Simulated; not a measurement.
A set of related cells and their band gap.

Cell A: KMgH3 (cubic perovskite, Pm-3m), 5 atoms in the cell; this is a cell whose start was taken from, or built on, an entry of a structure database, and that this text hasn't matched to a measured one, k-point mesh 8×8×8 on the run's own vectors.
```xyz
5
Lattice="4.0247 0.0000 0.0000 0.0000 4.0247 0.0000 0.0000 0.0000 4.0247" Properties=species:S:1:pos:R:3 pbc="T T T"
K      0.0000     0.0000     0.0000
Mg     2.0124     2.0124     2.0124
H      2.0124     0.0000     2.0124
H      0.0000     2.0124     2.0124
H      2.0124     2.0124     0.0000
```

Cell B: KMgF3 (cubic perovskite, Pm-3m), 5 atoms in the cell, k-point mesh 8×8×8 on the run's own vectors.
```
CELL_PARAMETERS angstrom
      4.05417     0.00000     0.00000
      0.00000     4.05417     0.00000
      0.00000     0.00000     4.05417
ATOMIC_POSITIONS crystal
  K  0.50000 0.50000 0.50000
  Mg 0.00000 0.00000 0.00000
  F  0.50000 0.00000 0.00000
  F  0.00000 0.50000 0.00000
  F  0.00000 0.00000 0.50000
```

Computed with an electronic-structure code (plane waves, PAW), the program's default PAW set, cutoff 500 eV. The structures are at rest with PBE; other levels are single points on them. Neutral cells; Fermi-Dirac smearing of at most 0.05 eV in the solids, energies taken to zero width. The lattices are those relaxed with PBE, so at other levels the solids can be strained. No structure search was made; lower ones may exist. A dispersion term ran beside these levels; it doesn't touch the electrons. Gaps are highest filled to lowest empty Kohn-Sham level on the run's k-point mesh, states of defects and surfaces included; edges off the mesh make the true gap smaller, and under 0.08 eV counts as none; a gap is called direct where the least direct separation is within 0.02 eV of it.

Give the band gap (eV) at the level r2SCAN, cell by cell.


```
cell           r2SCAN
----  ---------------
A     3.11 (indirect)
B     7.88 (indirect)
```

With r2SCAN the value of B exceeds that of A by 4.77 eV.

The program is an electronic-structure code.
